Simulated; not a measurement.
Hypothetical CsCl type NbAs: thickness series

The reference is NbAs in the CsCl type structure (space group Pm-3m, No. 221; a hypothetical phase, not in the database extracts checked).

```
CELL_PARAMETERS angstrom
      3.21784     0.00000     0.00000
      0.00000     3.21784     0.00000
      0.00000     0.00000     3.21784
ATOMIC_POSITIONS crystal
  Nb 0.00000 0.00000 0.00000
  As 0.50000 0.50000 0.50000
```

Cartesian axes are those of the cell as printed.

Free-standing slabs (2 atom(s) a layer) normal to [110] with 15 Å of vacuum; in-plane cell held at bulk.

Calculations: PBE (plane waves to 420 eV, PAW, without spin-orbit coupling).

Notes on the quantities. excess energy per area of both faces: slab less bulk energy over the cell's area: twice a surface energy; uncertain by up to 0.2 J/m²; layer's space group: with vacuum.

| change | excess energy per area of both faces | thickness between the outermost nuclei | layer's space group | shortest interatomic distance |
|---|---|---|---|---|
| base | – | – | – | 5.266 bohr |
| 1 layer | – | – | Pmmm (No. 47) | 5.266 bohr |
| 2 layers | 1.34 J/m² | 2.54 Å | Pmma (No. 51) | 5.032 bohr |
| 3 layers | 2.2 J/m² | 4.72 Å | Pmmm (No. 47) | 4.959 bohr |
| 4 layers | 1.8 J/m² | 7.10 Å | Pmma (No. 51) | 4.971 bohr |
| 5 layers | 1.9 J/m² | 9.35 Å | Pmmm (No. 47) | 4.982 bohr |
| 6 layers | 1.8 J/m² | 11.68 Å | Pmma (No. 51) | 4.978 bohr |
| 7 layers | 1.9 J/m² | 13.93 Å | Pmmm (No. 47) | 4.981 bohr |

Slab and bulk use different k-meshes, which limits the precision of the excess energy. Whether these cells are dynamically stable was not tested. The final runs are not spin-polarised. NbAs has a high density of states at the Fermi level and may be magnetic at this level.

The program is a first-principles code.
